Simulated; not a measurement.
**HfSiO4 (I4_1/amd): the defect O interstitial**

Level of theory: PBE, PAW (plane waves to 420 eV). A supercell of 96 sites (1×1×2 repeats of a cell of 48 atoms) was used; the energies come from a 2×2×2 shifted sampling of its zone. Site at the start: void with 4O nearest, no. 1. Energies of charged states are corrected for periodic images (point charge plus alignment at distant sites). Dielectric constants: PBE linear response of the host. Host gap at this level: 5.31 eV. These values are not converged in cell size to better than tenths of an eV. The semilocal functional narrows the gap, so deep levels can fall outside it. Spin–orbit coupling is left out, which matters for these heavy elements. Each state is the lowest found from its start.

The name describes the start; the neighbours show where the atoms ended.

Charges with a result: 0, −1, −2. Others weren't obtained, and one of them could lie lower, also by skipping a charge.

```json
[
 {"charge": "0", "moment (μB)": "0.0", "largest move off a lattice site (Å)": "0.76", "neighbours of the last O atom of the defect at the end (Å)": "O 1.52, Si 1.71, Hf 2.25, O 2.50, O 2.51", "image correction with alignment (eV)": "0.00", "above the lowest spin state (eV)": "0.00"},
 {"charge": "0", "moment (μB)": "not spin-polarised", "largest move off a lattice site (Å)": "0.76", "neighbours of the last O atom of the defect at the end (Å)": "O 1.52, Si 1.71, Hf 2.25, O 2.50, O 2.51", "image correction with alignment (eV)": "0.00", "above the lowest spin state (eV)": "0.00"},
 {"charge": "−1", "moment (μB)": "1.0", "largest move off a lattice site (Å)": "0.89", "neighbours of the last O atom of the defect at the end (Å)": "Si 1.69, O 1.97, Hf 2.15, O 2.42, O 2.43, O 2.52, O 2.62", "image correction with alignment (eV)": "0.04", "above the lowest spin state (eV)": "0.00"},
 {"charge": "−2", "moment (μB)": "not spin-polarised", "largest move off a lattice site (Å)": "0.72", "neighbours of the last O atom of the defect at the end (Å)": "Si 1.76, Si 1.80, O 2.21, O 2.23, Hf 2.25", "image correction with alignment (eV)": "0.30", "above the lowest spin state (eV)": "0.00"}
]
```

Starting moments that weren't kept: charge 0 began with 2 μB and ended with 0.0.

No other site or start that was run ended lower by more than 0.1 eV.

Transition levels above the valence-band maximum: ε(0/−1) = 2.09 eV; ε(−1/−2) = 1.90 eV. On the lower envelope of the bound states, inside the gap: (0/−2) at 1.99 eV; the others aren't thermodynamic.

Flagged in the runs: a host whose relaxation on this sampling wasn't shown to rest, a strain field that reaches the edge of the cell.
